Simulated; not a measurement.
The starting structures come from a database of crystals and need not be the phases stable at ambient conditions.

 Where the default PAW files enter, the runs use the earlier of the program's two default sets.

Tunnelling through a barrier is set by its complex band structure: the current falls as exp(−2κd) with the smallest κ.

Data:

```yaml
crystal:
  lattice:
    - [8.52617, 0.00000, 0.00000]
    - [1.77107, 8.34020, 0.00000]
    - [1.77107, 1.43447, 3.14739]
  atoms:
    - { symbol: W, position: [0.26740, 0.76740, 0.02034] }
    - { symbol: W, position: [0.76740, 0.73260, 0.44486] }
    - { symbol: W, position: [0.73260, 0.23260, 0.08994] }
    - { symbol: W, position: [0.23260, 0.26740, 0.44486] }
    - { symbol: O, position: [0.25470, 0.75470, 0.50159] }
    - { symbol: O, position: [0.75470, 0.74530, 0.98901] }
    - { symbol: O, position: [0.74530, 0.24530, 0.52039] }
    - { symbol: O, position: [0.24530, 0.25470, 0.98901] }
    - { symbol: O, position: [0.74920, 0.99486, 0.26073] }
    - { symbol: O, position: [0.99486, 0.25080, 0.74955] }
    - { symbol: O, position: [0.25080, 0.00514, 0.74885] }
    - { symbol: O, position: [0.00514, 0.74920, 0.24087] }
    - { symbol: O, position: [0.24920, 0.50514, 0.24087] }
    - { symbol: O, position: [0.49486, 0.24920, 0.26073] }
    - { symbol: O, position: [0.75080, 0.49486, 0.74955] }
    - { symbol: O, position: [0.50514, 0.75080, 0.74885] }
```

Space group of this cell: P-42_1m. The cell is taken as given; by PBEsol its mean pressure is -1.5 GPa.

Transport runs along the normal of the first two printed cell vectors, the (111) plane of the conventional cell.

No gap correction and no spin-orbit coupling; mid-gap values are interpolated between computed energies.

Question: Compute, with PBEsol, the band gap and the smallest decay constant κ at mid-gap.

Answer: Gap 1.17 eV on a 10×10×10 mesh; κ = 0.276 1/Å, at the zone centre.
